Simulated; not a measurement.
Defect: interstitial H in Ga2S3 (Cc), charge state +1. These are PBE, PAW (plane waves to 420 eV) values and carry that method's errors.

Settings: 80 host sites, the relaxed PBE lattice, the Γ point alone, smearing 0.01 eV, spin-restricted, no image-charge correction. Static, classical nuclei. The charge state is imposed; whether it is stable for some Fermi level was not computed. Sites that were not tried may lie lower.

Barriers: single points on a 2×2×2 k-point mesh shifted by half a step at the bands' geometries.

The step: H moves alone to another site; the atom moves 2.70 Å along (0.00, 0.10, 0.37) of the unit cell; the moving atom starts with neighbours S at 1.40 Å and ends with S at 1.38 Å.

Question: Give the migration barrier of this step at the level PBE, PAW.

Answer: 0.52 eV forward and 0.49 eV backward. At the saddle the moving atom has neighbours S at 1.36 Å. The saddle point's order was not checked.
